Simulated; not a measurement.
An input (PBEsol, no spin-orbit coupling):

Input:
```yaml
crystal:
  lattice:
    - [3.0780831179, 0, 0]
    - [-1.5390415589, 2.665698175, 0]
    - [0, 0, 10.0760475705]
  atoms:
    - { symbol: Si, position: [0, 0, 0.5003180182] }
    - { symbol: Si, position: [0, 0, 0.0003180182] }
    - { symbol: Si, position: [0.3333333333, 0.6666666667, 0.2502452851] }
    - { symbol: Si, position: [0.6666666667, 0.3333333333, 0.7502452851] }
    - { symbol: C, position: [0, 0, 0.3128550261] }
    - { symbol: C, position: [0, 0, 0.8128550261] }
    - { symbol: C, position: [0.3333333333, 0.6666666667, 0.0622116705] }
    - { symbol: C, position: [0.6666666667, 0.3333333333, 0.5622116705] }
basis: { ecutwfc: 420, ecutrho_ratio: 4, xc_grid: 2, fft_grid_basis: typed }
kpoints: { mp_grid: { grid: [12, 12, 4] } }
hamiltonian:
  xc: pbesol
  dispersion: none
  pseudopotentials: { kind: paw }
scf: { occupations: { method: fermi_dirac, width: 0.05 } }
relax: { f_tol: 0.01, max_steps: 60, cell: { stress_tol: 0.02, p_target: 0.9 } }
output: { forces: true, stress: true }
checkpoint: { write: state.ck, write_every: 1000 }
```

Task: Which symmetry and how many k-points will the program report, and about how many plane waves at Γ?

Result: Space group P63mc (ITA 186) with 12 operations, k-points 57 of 576, and 1605 plane waves at Γ.

Load acts through the strain it causes; cell and atoms are relaxed under it. Stability against distortions was not tested. The cell in the input is that of 4H-SiC (space group P6_3mc, No. 186) relaxed at zero pressure; the run then relaxes it at a target pressure of 0.9 GPa.
